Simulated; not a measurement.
Input:

```
CELL_PARAMETERS angstrom
      0.05147     2.78488     2.68172
      2.78488     0.05147     2.68172
      2.83634     2.83634     0.00000
ATOMIC_POSITIONS crystal
  Al 0.00286 0.00286 0.99714
  P  0.24714 0.24714 0.25286
```

Computed with PBE with spin-orbit coupling, rigid bands (plane waves, PAW). Condition of this run: uniaxial stress along [110] of -4.2 GPa (compression positive) (the target of the relaxation). Geometry: cell and atoms relaxed with PBEsol, then loaded as said.

Problem. What conductivity effective mass do dilute holes have at 300 K?

Solution. 0.67 (x), 0.67 (y), 0.64 (z) mₑ.

Problem. Predict the electron conductivity mass (n e² τ/σ) at 300 K, by direction if it differs.

Solution. 0.28 (x), 0.28 (y), 0.80 (z) mₑ.

Problem. And the band gap?

Solution. 1.31 eV at this level; semilocal functionals usually fall short of the measured gap.

Rigid bands, one relaxation time for all states, no polarons. The masses come from the diagonal elements of σ along the Cartesian axes. Under this stress x and y aren't principal axes: the in-plane principal axes are [110] and [1-10], and the masses along these two differ. Geometry: cell and atoms relaxed with PBEsol.

This is zinc-blende AlP (space group No. 216 when unstressed); the tension along [110] lowers its symmetry to Imm2.
